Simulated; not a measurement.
A computed series for PbI2: thickness series

The reference is PbI2 in the CdI2 type structure (space group P-3m1, No. 164; a = 4.5593 Å, c = 6.9727 Å).

Free-standing slabs (3 atom(s) a layer) normal to the stacking axis with 15 Å of vacuum; atoms and in-plane cell free to relax.

Levels (PAW, earlier PAW set): PBE-D3(BJ) (420 eV, scalar-relativistic without spin-orbit coupling); r2SCAN+rVV10 (500 eV, no spin-orbit coupling).

The base cell above is that of PBE-D3(BJ); each level cuts its slabs from its own relaxed bulk.

| case | thickness between the outermost nuclei, PBE-D3(BJ) | thickness between the outermost nuclei, r2SCAN+rVV10 |
|---|---|---|
| 1 layer | 3.81 Å | … |
| 2 layers | 10.79 Å | 10.82 Å |
| 3 layers | 17.76 Å | 17.87 Å |
| 4 layers | 24.73 Å | … |

Question: Some entries are withheld; estimate them.

Answer: 
- 1 layer, thickness between the outermost nuclei, r2SCAN+rVV10: 3.77 Å
- 4 layers, thickness between the outermost nuclei, r2SCAN+rVV10: 24.93 Å

The two levels differ by at most about 0.20 Å. They put the cases in the same order. The r2SCAN+rVV10 slabs of 2 to 4 layers stayed at the geometry cut from the bulk, where the relaxation stopped at once, while the other slabs relaxed; differences of a few hundredths of an Å between the levels are therefore not resolved.

Stability against distortions was not tested.
